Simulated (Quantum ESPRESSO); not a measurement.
# A self-consistent single point of Sc (P6_3/mmc, 4 atoms in the cell) with Quantum ESPRESSO

Method of the run: PBE, SSSP 1.1.2 efficiency (PBE) pseudopotentials (plane waves; Quantum ESPRESSO).

The input file:

```fortran
&CONTROL
   calculation = 'scf'
   prefix = 'pwscf'
   outdir = './out'
   pseudo_dir = './'
   tprnfor = .true.
   tstress = .true.
/
&SYSTEM
   ibrav = 0
   nat = 4
   ntyp = 1
   ecutwfc = 60
   occupations = 'smearing'
   smearing = 'fd'
   degauss = 0.0036749
/
&ELECTRONS
   conv_thr = 1.0d-10
/
ATOMIC_SPECIES
Sc    44.9559  Sc_ONCV_PBE-1.0.oncvpsp.upf
ATOMIC_POSITIONS {crystal}
Sc    0.0000000000    0.0000000000    0.0000000000
Sc    0.0000000000    0.0000000000    0.5000000000
Sc    0.3333333333    0.6666666667    0.2500000000
Sc    0.6666666667    0.3333333333    0.7500000000
K_POINTS {automatic}
8 8 3  0 0 0
CELL_PARAMETERS {angstrom}
   3.2190043621     0.0000000000     0.0000000000
  -1.6095021810     2.7877395525     0.0000000000
   0.0000000000     0.0000000000    10.3571670000
```

The program printed (abridged):

```
     Message from routine setup:
     using ibrav=0 with symmetry is DISCOURAGED, use correct ibrav instead
     G-vector sticks info
     --------------------
     sticks:   dense  smooth     PW     G-vecs:    dense   smooth      PW
     Sum         595     595    187                39211    39211    6311

     bravais-lattice index     =            0
     lattice parameter (alat)  =       6.0830  a.u.
     unit-cell volume          =     627.2076 (a.u.)^3
     number of atoms/cell      =            4
     number of atomic types    =            1
     number of electrons       =        44.00
     number of Kohn-Sham states=           26
     kinetic-energy cutoff     =      60.0000  Ry
     charge density cutoff     =     240.0000  Ry
     scf convergence threshold =      1.0E-10
     mixing beta               =       0.7000
     number of iterations used =            8  plain     mixing
     Exchange-correlation= PBE
                           (   1   4   3   4   0   0   0)

     crystal axes: (cart. coord. in units of alat)
               a(1) = (   1.000000   0.000000   0.000000 )
               a(2) = (  -0.500000   0.866025   0.000000 )
               a(3) = (   0.000000   0.000000   3.217506 )

     reciprocal axes: (cart. coord. in units 2 pi/alat)
               b(1) = (  1.000000  0.577350 -0.000000 )
               b(2) = (  0.000000  1.154701  0.000000 )
               b(3) = (  0.000000 -0.000000  0.310800 )

     ./Sc_ONCV_PBE-1.0.oncvpsp.upf
     Pseudo is Norm-conserving, Zval = 11.0
     Using radial grid of 1662 points,  6 beta functions with:

     atomic species   valence    mass     pseudopotential
     Sc               11.00    44.95590     Sc( 1.00)

     24 Sym. Ops., with inversion, found (12 have fractional translation)

   Cartesian axes

     site n.     atom                  positions (alat units)
         1        Sc     tau(   1) = (   0.0000000   0.0000000   0.0000000  )
         2        Sc     tau(   2) = (   0.0000000   0.0000000   1.6087532  )
         3        Sc     tau(   3) = (  -0.0000000   0.5773503   0.8043766  )
         4        Sc     tau(   4) = (   0.5000000   0.2886751   2.4131298  )

     number of k points=    20  Fermi-Dirac smearing, width (Ry)=  0.0037
                       cart. coord. in units 2pi/alat
        k(    1) = (   0.0000000   0.0000000   0.0000000), wk =   0.0104167
        k(    2) = (   0.0000000   0.0000000   0.1035999), wk =   0.0208333
        k(    3) = (   0.0000000   0.1443376   0.0000000), wk =   0.0625000
   [... 17 lines left out ...]

     Dense  grid:    39211 G-vectors     FFT dimensions: (  30,  30, 100)

     Initial potential from superposition of free atoms

     starting charge      43.9894, renormalised to      44.0000

     Self-consistent Calculation

     iteration #  1     ecut=    60.00 Ry     beta= 0.70
     Davidson diagonalization with overlap
     ethr =  1.00E-02,  avg # of iterations =  3.2

     Threshold (ethr) on eigenvalues was too large:
     Diagonalizing with lowered threshold

     Davidson diagonalization with overlap
     c_bands:  1 eigenvalues not converged
     ethr =  2.27E-05,  avg # of iterations = 12.2

     total energy              =    -367.43978265 Ry
     estimated scf accuracy    <       0.03890024 Ry

     iteration #  2     ecut=    60.00 Ry     beta= 0.70
     Davidson diagonalization with overlap
     ethr =  8.84E-05,  avg # of iterations =  2.9

     total energy              =    -367.44941466 Ry
     estimated scf accuracy    <       0.00450515 Ry

     iteration #  3     ecut=    60.00 Ry     beta= 0.70
     Davidson diagonalization with overlap
     ethr =  1.02E-05,  avg # of iterations =  4.9

     total energy              =    -367.44887084 Ry
     estimated scf accuracy    <       0.01321812 Ry

   [... 9 blocks of this kind left out ...]

     iteration # 13     ecut=    60.00 Ry     beta= 0.70
     Davidson diagonalization with overlap
     ethr =  6.01E-12,  avg # of iterations =  6.9

     total energy              =    -367.45056509 Ry
     estimated scf accuracy    <          8.9E-09 Ry

     iteration # 14     ecut=    60.00 Ry     beta= 0.70
     Davidson diagonalization with overlap
     ethr =  6.01E-12,  avg # of iterations =  5.0

     End of self-consistent calculation

          k = 0.0000 0.0000 0.0000 (  4951 PWs)   bands (ev):

   -39.1157 -39.0846 -39.0642 -39.0327 -17.9780 -17.7556 -17.7119 -17.5582
   -17.5582 -17.5283 -17.5283 -17.5205 -17.5205 -17.4903 -17.4903 -17.4802
     4.9252   6.4629   6.4737   8.4047  10.6593  11.0120  11.0678  11.7294
    11.7294  11.7689

          k = 0.0000 0.0000 0.1036 (  4932 PWs)   bands (ev):

   -39.1106 -39.0969 -39.0518 -39.0379 -17.9460 -17.8584 -17.6068 -17.5538
   -17.5538 -17.5417 -17.5417 -17.5145 -17.5070 -17.5070 -17.4948 -17.4948
     5.1137   5.6547   7.3918   8.1351  10.6212  10.7179  11.4562  11.7848
    11.7851  11.8042

   [... 18 blocks of this kind left out ...]

     the Fermi energy is    10.1956 ev

!    total energy              =    -367.45056509 Ry
     estimated scf accuracy    <          7.0E-11 Ry
     smearing contrib. (-TS)   =      -0.00441438 Ry
     internal energy E=F+TS    =    -367.44615072 Ry

     The total energy is F=E-TS. E is the sum of the following terms:
     one-electron contribution =    -136.73671692 Ry
     hartree contribution      =      76.16892547 Ry
     xc contribution           =     -47.65276790 Ry
     ewald contribution        =    -259.22559137 Ry

     convergence has been achieved in  14 iterations

     Forces acting on atoms (cartesian axes, Ry/au):

     atom    1 type  1   force =     0.00000000    0.00000000    0.00000000
   [... zero for the other atoms too ...]

     Total force =     0.000000     Total SCF correction =     0.000000

          total   stress  (Ry/bohr**3)                   (kbar)     P=       34.03
   0.00024275  -0.00000000  -0.00000000           35.71       -0.00       -0.00
  -0.00000000   0.00024275   0.00000000           -0.00       35.71        0.00
  -0.00000000   0.00000000   0.00020855           -0.00        0.00       30.68

   JOB DONE.
```

The run converged in 14 iterations.

The starting cell was generated: these elements placed on a structure prototype, without a prior relaxation; it need not be a known phase or ordering of this composition. Its lattice was rescaled by a random factor within 2.5 % of one. With a pressure of about 3 GPa the cell is away from its equilibrium volume at this level.

Cost on one core of a shared machine: roughly 2 min.
